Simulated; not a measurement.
Take PbSe in the rock salt structure (space group Fm-3m, No. 225) as the base.

```xyz
2
Lattice="0.0000 3.1089 3.1089 3.1089 0.0000 3.1089 3.1089 3.1089 0.0000" Properties=species:S:1:pos:R:3 pbc="T T T"
Pb     0.0000     0.0000     0.0000
Se     3.1089     3.1089     3.1089
```

Cartesian axes are those of the cell as printed.

Method: DFT with PBE, PAW potentials and a 420 eV plane-wave cutoff, no spin-orbit coupling.

Base values:

| Quantity | Result |
|---|---|
| Pressure | -0.01 GPa |

The change: compressive biaxial strain of 1.25 % in the plane normal to [111], as in epitaxy on a mismatched substrate; the out-of-plane cell vector and the atoms relax.

### Question
What does the calculation give for the ratio −ε⊥/ε∥ and pressure after the change?

### Answer
The ratio −ε⊥/ε∥ amounts to 1.00; the pressure (mean of the normal stresses, compression positive) rises by 0.60 GPa, from -0.01 GPa to 0.59 GPa.

Stability against distortions was not tested.
